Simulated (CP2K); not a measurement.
## Several settings converged on a (001) slab of BN (cut from a parent of space group no. 194; 4 atoms in the cell)

```
BN
1.0
    2.49148     0.00000     0.00000
   -1.24574     2.15768     0.00000
    0.00000     0.00000    17.31340
B N
2 2
Cartesian
  1.24574   0.71923   7.00000
  0.00000   1.43846  10.31340
  0.00000   1.43846   7.00000
  1.24574   0.71923  10.31340
```

Base method: PBE, GPW, DZVP-MOLOPT-PBE-GTH basis, GTH-PBE potentials (POTENTIAL_UZH) (CP2K).

Base settings: CUTOFF = 400 Ry; REL_CUTOFF = 50 Ry; SMEAR/METHOD = FERMI_DIRAC; ELECTRONIC_TEMPERATURE = 116.05 K; KPOINTS/SCHEME = MONKHORST-PACK 5 5 1; XC_FUNCTIONAL = PBE; B/BASIS_SET = DZVP-MOLOPT-PBE-GTH-q3; B/POTENTIAL = GTH-PBE-q3; N/BASIS_SET = DZVP-MOLOPT-PBE-GTH-q5; N/POTENTIAL = GTH-PBE-q5.

**The vacuum**

The mesh stays at the base's, so the ladder's end is converged at best in this setting alone.

With only one k-point across the layers, the rows at small vacuum also hold a k-point sampling error, so they don't measure how strongly the layers attract or repel each other.

Only quantities that move along the ladder and can be compared are tabulated; forces are left out, as grid noise moves with the cell.

| vacuum between outermost atoms (Å) | free energy less the last step's (meV/atom) |
|---|---|
| 3.0 | 48.76 |
| 4.0 | 10.44 |
| 5.0 | 2.58 |
| 6.0 | 0.52 |
| 7.0 | 0.22 |
| 8.0 | -0.47 |
| 10.0 | -0.45 |
| 12.0 | -0.27 |
| 14.0 | -0.08 |
| 17.0 | -0.46 |
| 20.0 | 0.09 |
| 25.0 | -0.51 |
| 30.0 | 0.00 |

Smallest vacuum between outermost atoms (Å) that holds the free energy within 2 meV/atom of the last step, with all finer ones: 6.0; the step before is off by 2.6 meV/atom.

**The k-point mesh**

Moved along: GAMMA_CENTERED.

Only quantities that move along the ladder and can be compared are tabulated.

| KPOINTS/SCHEME | free energy less the last step's (meV/atom) | largest difference of a force vector from the last step's (eV/Å) |
|---|---|---|
| MONKHORST-PACK 3 3 1 | 48.56 | 0.008 |
| MONKHORST-PACK 4 4 1 | 8.60 | 0.003 |
| MONKHORST-PACK 5 5 1 | 3.60 | 0.002 |
| MONKHORST-PACK 6 6 1 | 0.09 | 0.000 |
| MONKHORST-PACK 7 7 1 | 0.13 | 0.000 |
| MONKHORST-PACK 8 8 1 | 0.03 | 0.000 |
| MONKHORST-PACK 9 9 1 | 0.00 | 0.000 |
| MONKHORST-PACK 11 11 1 | 0.00 | 0.000 |
| MONKHORST-PACK 13 13 1 | 0.00 | 0.000 |
| MONKHORST-PACK 15 15 1 | 0.00 | 0.000 |
| MONKHORST-PACK 18 18 1 | 0.00 | 0.000 |
| MONKHORST-PACK 21 21 1 | 0.00 | 0.000 |
| MONKHORST-PACK 24 24 1 | 0.00 | 0.000 |
| MONKHORST-PACK 28 28 1 | 0.00 | 0.000 |

Coarsest KPOINTS/SCHEME that holds the forces within 0.005 eV/Å of the last step, with all finer ones: MONKHORST-PACK 4 4 1; the step before is off by 0.008 eV/Å.

Coarsest KPOINTS/SCHEME that holds the free energy within 0.5 meV/atom of the last step, with all finer ones: MONKHORST-PACK 6 6 1; the step before is off by 3.6 meV/atom.

**The cutoff of the density grid**

The mesh stays at the base's, so the ladder's end is converged at best in this setting alone.

Only quantities that move along the ladder and can be compared are tabulated.

| CUTOFF | free energy less the last step's (meV/atom) | largest difference of a force vector from the last step's (eV/Å) |
|---|---|---|
| 200 Ry | -1.52 | 0.097 |
| 240 Ry | -0.81 | 0.009 |
| 280 Ry | 0.24 | 0.084 |
| 340 Ry | -1.27 | 0.060 |
| 400 Ry | -0.19 | 0.041 |
| 480 Ry | -0.14 | 0.006 |
| 600 Ry | 0.05 | 0.001 |
| 800 Ry | 0.00 | 0.000 |

Coarsest CUTOFF that holds the free energy within 1 meV/atom of the last step, with all finer ones: 400 Ry; the step before is off by 1.3 meV/atom.

Coarsest CUTOFF that holds the forces within 0.005 eV/Å of the last step, with all finer ones: 600 Ry; the step before is off by 0.006 eV/Å.

On the base run: the starting cell has typed, rounded lattice constants, without a prior relaxation at this level. The slab is cut from that crystal, and its faces are unrelaxed. Its lattice was rescaled by up to half a per cent. Spin polarisation is off, which suits these closed-shell BN layers: the cut runs between them and breaks no covalent bonds. Values carry the incompleteness of an atom-centred basis.
